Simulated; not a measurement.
## The (10-11) surface of hexagonal La2O3 in its 1x1 cell (cut with top plane La, bottom plane La), outermost plane spacing 0.72 Å in the ideal cut

These are r2SCAN, at the PBE geometry (plane waves to 500 eV, PAW) values and carry that method's errors.

Slab: 20 atoms, La8O12, 10.9 Å thick at the start; k 7x4x1, smearing 0.025 eV, dipole-corrected; single point; on the structure that PBE left under its start's symmetry; no spin, no spin-orbit, no U.

The surface energy (mean of both faces) comes out as 81 meV/Å² and the gap of the slab on its k-mesh comes out as 1.61 eV. The highest filled level below the top vacuum level is 2.30 eV and the cost is around 6 core-minutes (rough).
